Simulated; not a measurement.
Consider InAs in the zinc blende structure (space group F-43m, No. 216; a = 6.087 Å). Axes: x, y, z lie along the cube axes.

Computed with an electronic-structure code, PBEsol, PAW, cutoff 420 eV, no spin-orbit coupling. At this level unstrained InAs wrongly comes out without a gap: the s-like state at Γ, the conduction-band minimum in the real material, lies below the p-like valence-band top.

Base values:

```
Item                             Value
-----------------------------  -------
Pressure                       0.0 GPa
Shortest interatomic distance  2.636 Å
```

Now apply this change: the symmetric strain tensor [0.0182 -0.0069 -0.0128; -0.0069 -0.0022 -0.0046; -0.0128 -0.0046 -0.0076]; the atoms relax in the strained cell.

Q: What happens to the valley order, pressure and shortest interatomic distance?

A: The valley order (the lowest conduction-band minima on the path, energy above the VBM, named in the base's zone) amounts to Γ 0.03 eV (not the true s-like valley, but a p-like level that the strain splits from the valence-band top); L along [111] 0.54 eV; L along [1-11] 0.72 eV; L along [11-1] 0.81 eV; the pressure (mean of the normal stresses, compression positive) goes from zero to -0.4 GPa; the shortest interatomic distance shrinks by 0.006 Å (2.636 Å → 2.630 Å).

Stability against distortions was not tested. All final runs are without spin polarisation.
